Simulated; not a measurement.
System: Ge-vacancy pair (Ge on one host Al site, one Al site vacant) in fcc Al (neutral cell). The step: the Ge atom itself jumps into the vacancy (Ge-vacancy distance between ideal sites 2.86 Å throughout); the atom moves 2.62 Å along (0.00, 0.46, 0.46) of the unit cell; the moving atom starts with neighbours 4 Al at 2.81, 2 Al at 2.88, 4 Al at 2.93, Al at 2.98 Å and ends with 4 Al at 2.81, 2 Al at 2.88, 4 Al at 2.93, Al at 2.98 Å. A PBE band (plane-wave PAW, a 4×4×4 k-point mesh shifted by half a step, 32 host sites, 35 SCF runs with any check of the saddle's order, static, no finite-size correction) gives a forward barrier of 0.37 eV. The program found a first-order saddle point. Forms of the defect that were not tried may lie lower. The order of the sites in energy changes with the mesh.

Single points at the band's start and saddle point can refine it. Rough cost of one point, in units of the band's mean SCF on the same machine:

| Level | Cost of one point |
|---|---|
| PBE, a 6×6×6 k-point mesh shifted by half a step | about 4 |
| r2SCAN at 500 eV, a 4×4×4 k-point mesh shifted by half a step | about 3 |

Q: Which of these move the barrier by more than 0.1 eV, and how far does each move it?

A: Not one does. PBE, a 6×6×6 k-point mesh shifted by half a step: 0.00 eV; r2SCAN at 500 eV, a 4×4×4 k-point mesh shifted by half a step: +0.03 eV. Each functional is compared with PBE at the same k-points.

The program is an electronic-structure code.
